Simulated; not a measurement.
Starting geometry of a relaxation of a model of amorphous Ti$_{20}$O$_{43}$Sb$_{2}$, as a machine-learned potential (CHGNet) left it. It is a model cell: composition and starting density were chosen by hand, and all elements were melted together.

```xyz
65
Lattice="9.3688 0.0000 0.0000 0.0000 9.3688 0.0000 0.0000 0.0000 9.3688" Properties=species:S:1:pos:R:3 pbc="T T T"
Ti     7.9935     8.6699     2.2902
Ti     6.4113     2.5408     7.6297
Ti     3.8384     0.2558     6.8033
Ti     3.9403     4.4204     8.0873
Ti     1.3937     2.5524     0.1565
Ti     8.5179     3.9757     4.9290
Ti     3.7635     7.5525     4.2168
Ti     5.7415     6.0365     1.6154
Ti     7.4581     2.9184     1.5113
Ti     9.3465     5.3655     1.4984
Ti     6.9595     8.5950     8.6386
Ti     3.5871     7.4754     8.8955
Ti     1.4497     2.5995     6.4812
Ti     1.5612     8.1416     2.4522
Ti     1.0001     5.4637     7.4929
Ti     1.8783     4.9599     3.7814
Ti     1.7554     1.3975     3.7337
Ti     8.1010     7.5539     5.7062
Ti     3.6464     3.1940     2.0593
Ti     0.5653     8.8624     7.6037
O      6.4407     3.1793     0.0128
O      1.2656     1.2938     8.1748
O      2.4817     1.1065     5.7279
O      2.6596     3.1951     3.7337
O      9.2079     3.2421     1.0441
O      7.4882     1.0651     1.8018
O      6.7456     7.8332     1.0789
O      8.9626     9.2558     6.1573
O      7.3227     3.0939     3.4837
O      2.7596     5.9114     7.9210
O      4.8956     8.6558     8.4787
O      2.6370     7.9524     0.9695
O      0.7201     3.6206     7.9981
O      7.4998     8.2977     3.9775
O      1.9745     5.0102     1.9208
O      4.9714     2.8363     4.9066
O      4.9197     1.9235     2.2577
O      2.8805     9.1899     3.4968
O      1.8794     6.9609     3.8533
O      0.0815     4.6841     3.3735
O      2.0558     1.8682     1.7779
O      0.3551     7.0221     6.7182
O      4.7800     1.7078     7.3461
O      4.7909     4.6228     2.4123
O      0.4325     0.1900     2.8894
O      7.6440     3.0702     6.3151
O      5.4943     4.4547     7.1202
O      4.9292     7.1925     2.9282
O      6.9688     7.5519     7.1052
O      0.1930     5.7773     9.1185
O      4.5902     8.5411     5.5478
O      8.8703     8.5827     9.0262
O      2.9830     3.5396     6.8284
O      7.1473     0.9314     8.1390
O      0.4652     2.2687     4.8267
O      4.7699     5.9641     0.0348
O      9.2881     7.2019     2.0488
O      3.5773     5.6767     4.9299
O      7.9372     5.7159     5.2405
O      2.5211     8.4738     7.6024
O      0.9417     4.5287     5.7148
O      7.3970     5.1293     1.6078
O      3.2315     3.3191     0.1196
Sb     6.0496     1.5210     3.8900
Sb     5.3782     4.7644     5.0069
```

Computed with PBE, scalar-relativistic without spin-orbit coupling (plane waves to 420 eV, PAW). Sampling: the zone centre alone; Fermi-Dirac width 0.02 eV; no spin polarisation. The cell may change its shape at fixed volume.

Bonds are counted up to Ti-Ti 3.12 Å, Ti-O 2.42 Å, Ti-Sb 3.09 Å, O-O 1.58 Å, O-Sb 2.46 Å, Sb-Sb 3.25 Å. Two cations that share two anions don't count as bonded, nor two that share one unless they lie closer than Ti-Ti 3.04 Å, Ti-Sb 3.01 Å, Sb-Sb 2.97 Å.

Task: What does the relaxation do?

Result: The energy falls by 13 meV/atom in 21 steps, and the largest force component goes from 0.45 to 0.027 eV/Å. The calculation finished and met its thresholds. Stress components of up to 2.0 GPa stay. Mean coordination at one set of cut-offs (metal atoms count anions alone where O, N, F or Cl are present): Ti 5.25 to 5.25, O 2.58 to 2.58, Sb 3.00 to 3.00.

Task: Which 6 atoms move most, and how (Å, apart from the cell's own change and a common shift)?

Result: 
```
atom     dx     dy     dz
----  -----  -----  -----
O36    0.28  -0.24   0.41
O54   -0.25  -0.10  -0.41
O43   -0.25   0.03   0.35
O33    0.35   0.13   0.16
O50   -0.27  -0.04  -0.10
O37    0.03  -0.16   0.21
```
